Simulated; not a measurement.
Start of a relaxation of a one-dimensional Cd body, 11 atoms a period:

```
CELL_PARAMETERS angstrom
     14.00000     0.00000     0.00000
      0.00000    14.00000     0.00000
      0.00000     0.00000    10.10680
ATOMIC_POSITIONS crystal
  Cd 0.60565 0.50000 0.00000
  Cd 0.42720 0.58150 0.09091
  Cd 0.48247 0.39326 0.18182
  Cd 0.58853 0.55830 0.27273
  Cd 0.39435 0.53038 0.36364
  Cd 0.54261 0.40191 0.45455
  Cd 0.54261 0.59809 0.54545
  Cd 0.39435 0.46962 0.63636
  Cd 0.58853 0.44170 0.72727
  Cd 0.48247 0.60674 0.81818
  Cd 0.42720 0.41850 0.90909
```

Calculation: PBE (plane waves to 420 eV, PAW). Mesh 1×1×6. No spin polarisation. Isolated but for its images some 11 Å away. A hypothetical model. Fermi–Dirac width 0.05 eV. Atoms and the period are free.

**Question.** What does it relax into, and how much energy is released?

**Answer.** The free energy falls by 1.185 eV a period.

```
CELL_PARAMETERS angstrom
     14.00000     0.00000     0.00000
      0.00000    14.00000     0.00000
      0.00000     0.00000    10.71406
ATOMIC_POSITIONS crystal
  Cd 0.61944 0.50000 0.00000
  Cd 0.41830 0.59181 0.09092
  Cd 0.48056 0.37962 0.18180
  Cd 0.60005 0.56562 0.27276
  Cd 0.38114 0.53417 0.36360
  Cd 0.54822 0.38942 0.45459
  Cd 0.54822 0.61058 0.54541
  Cd 0.38114 0.46583 0.63640
  Cd 0.60005 0.43438 0.72724
  Cd 0.48056 0.62038 0.81820
  Cd 0.41830 0.40819 0.90908
```
